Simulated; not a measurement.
Starting geometry of a relaxation of a model of amorphous Hf$_{18}$O$_{39}$B$_{2}$, as a machine-learned potential (CHGNet) left it. It is a model cell: composition and starting density were chosen by hand, and all elements were melted together.

```xyz
59
Lattice="9.1284 0.0000 0.0000 0.0000 9.1284 0.0000 0.0000 0.0000 9.1284" Properties=species:S:1:pos:R:3 pbc="T T T"
Hf     4.4252     8.5857     7.4998
Hf     1.7435     5.4162     7.6463
Hf     1.6605     7.6583     0.3568
Hf     0.5008     2.1713     8.9847
Hf     3.3572     7.6216     3.7644
Hf     0.4245     0.0651     2.9959
Hf     5.1252     2.0755     3.5912
Hf     6.6794     8.2511     5.2850
Hf     6.2805     2.4817     9.0019
Hf     6.1739     5.4352     3.4452
Hf     7.1961     6.2805     8.7573
Hf     8.1794     2.0214     5.7835
Hf     2.3844     4.6079     2.2363
Hf     2.7755     2.3646     6.8648
Hf     0.1135     5.4809     4.5048
Hf     3.3111     1.0831     1.4104
Hf     1.2061     8.6111     6.4631
Hf     8.5738     3.2628     2.6044
O      8.6791     1.6289     3.8072
O      4.6753     7.7877     5.3655
O      0.0345     6.3138     8.5834
O      6.4008     4.5053     8.8468
O      4.0992     0.3579     3.2831
O      3.7103     8.5941     0.2328
O      6.4425     3.4960     2.9912
O      1.8487     6.1670     3.4785
O      7.3498     6.4532     4.7979
O      1.0777     3.5763     7.5417
O      1.0269     1.6214     6.1200
O      6.3415     1.2002     5.0075
O      8.8348     7.9612     1.4433
O      2.4717     5.7510     0.4375
O      2.7248     2.1445     8.8571
O      8.1774     3.9126     5.2273
O      8.3345     8.9308     6.1189
O      7.4456     8.4563     3.2184
O      1.1242     3.8503     3.6908
O      0.8911     0.1317     8.4599
O      3.5551     3.0400     2.5197
O      1.2444     1.4513     1.7938
O      8.1685     5.3066     2.7150
O      2.2266     8.3681     2.1099
O      3.0859     0.4444     6.4187
O      3.4328     4.4853     6.7415
O      5.2591     4.8953     5.1685
O      2.5981     7.3665     7.5460
O      4.3423     6.0825     2.8182
O      1.5605     8.5351     4.4837
O      0.8453     6.4187     6.1039
O      6.6179     7.0168     1.4382
O      5.1344     1.3672     7.7495
O      4.0391     2.8571     5.2199
O      5.3122     1.6258     1.4201
O      7.8784     2.1627     7.7657
O      0.7848     3.8466     1.1179
O      7.9315     2.0662     1.0645
O      6.2630     7.5273     7.4925
B      7.5930     7.7672     2.0363
B      4.2859     4.1616     5.6790
```

The numbers are results of PBE, scalar-relativistic without spin-orbit coupling (plane waves to 420 eV, PAW), not measurements. Sampling: the zone centre alone; Fermi-Dirac width 0.02 eV; no spin polarisation. The cell is held.

Cut-offs for bonds: Hf-Hf 3.34 Å, Hf-O 2.46 Å, Hf-B 2.60 Å, O-O 1.58 Å, O-B 1.80 Å, B-B 1.97 Å. Two cations that share two anions don't count as bonded, nor two that share one unless they lie closer than Hf-Hf 3.25 Å, Hf-B 2.53 Å, B-B 1.80 Å.

Problem. What does the relaxation do?

Solution. The energy falls by 3 meV/atom in 19 steps, and the largest force component goes from 0.39 to 0.010 eV/Å. Self-consistency was reached. Stress components of up to 9.4 GPa stay. Mean coordination at one set of cut-offs (metal atoms count anions alone where O, N, F or Cl are present): Hf 5.94 to 5.94, O 2.90 to 2.90, B 3.00 to 3.00.

Problem. How do the atoms move (Å, apart from the cell's own change and a common shift)?

Solution. 
| atom | dx | dy | dz |
|---|---|---|---|
| O47 | 0.36 | 0.25 | 0.09 |
| O50 | 0.12 | 0.16 | -0.30 |
| Hf10 | 0.09 | -0.04 | 0.21 |
| O26 | 0.19 | -0.11 | -0.01 |
| O31 | 0.15 | -0.05 | 0.12 |
| Hf11 | -0.01 | -0.03 | -0.17 |
| O27 | 0.12 | 0.04 | 0.11 |
| O45 | 0.03 | -0.01 | 0.16 |
| Hf13 | -0.10 | -0.10 | -0.07 |
| O48 | -0.05 | -0.15 | 0.03 |
| O55 | -0.11 | 0.02 | -0.06 |
| O34 | -0.05 | 0.04 | -0.10 |
| B58 | 0.04 | 0.03 | -0.10 |
| O57 | -0.01 | 0.04 | -0.09 |
| O49 | 0.05 | -0.09 | 0.02 |
| O28 | -0.07 | -0.03 | -0.07 |
| Hf15 | 0.09 | 0.01 | -0.04 |
| O44 | 0.00 | -0.03 | 0.09 |
| O29 | -0.04 | -0.06 | -0.06 |
| B59 | 0.00 | -0.01 | 0.09 |
| O36 | -0.05 | -0.03 | -0.07 |
| Hf14 | -0.08 | -0.02 | -0.04 |
| O19 | -0.08 | -0.01 | -0.01 |
| O22 | -0.04 | -0.04 | -0.06 |
| Hf17 | -0.04 | -0.05 | 0.04 |
| O37 | -0.04 | -0.05 | -0.03 |
| Hf5 | 0.07 | 0.01 | 0.00 |
| O42 | 0.04 | 0.04 | 0.05 |
| Hf18 | -0.07 | 0.00 | -0.01 |
| Hf2 | -0.01 | -0.05 | 0.05 |
| O21 | 0.01 | 0.06 | -0.04 |
| O33 | -0.06 | 0.04 | 0.00 |
| O23 | -0.02 | 0.05 | 0.04 |
| O43 | -0.05 | -0.03 | 0.02 |
| O30 | -0.01 | 0.05 | 0.03 |
| Hf8 | 0.00 | 0.04 | -0.05 |
| Hf6 | 0.02 | 0.02 | 0.06 |
| O52 | -0.05 | 0.03 | 0.00 |
| O41 | 0.00 | 0.05 | 0.03 |
| Hf4 | -0.05 | -0.04 | 0.01 |
| Hf12 | -0.03 | 0.05 | -0.02 |
| O32 | -0.01 | 0.00 | 0.06 |
| O20 | 0.00 | 0.05 | 0.03 |
| O38 | -0.04 | -0.02 | 0.03 |
| O56 | -0.04 | -0.02 | 0.01 |
| O40 | -0.02 | 0.03 | 0.03 |
| Hf3 | 0.01 | 0.01 | 0.04 |
| O46 | -0.02 | -0.03 | 0.03 |
| O25 | -0.03 | 0.01 | -0.03 |
| O39 | 0.01 | 0.03 | -0.03 |
| O24 | -0.03 | 0.02 | 0.00 |
| O54 | -0.02 | -0.03 | -0.01 |
| O53 | -0.01 | -0.02 | 0.02 |
| O51 | -0.02 | -0.02 | 0.01 |
| Hf9 | -0.02 | -0.02 | -0.01 |
| O35 | -0.02 | 0.01 | -0.01 |
| Hf16 | 0.00 | 0.01 | -0.01 |
| Hf7 | -0.02 | 0.01 | 0.00 |
| Hf1 | 0.00 | -0.01 | 0.00 |
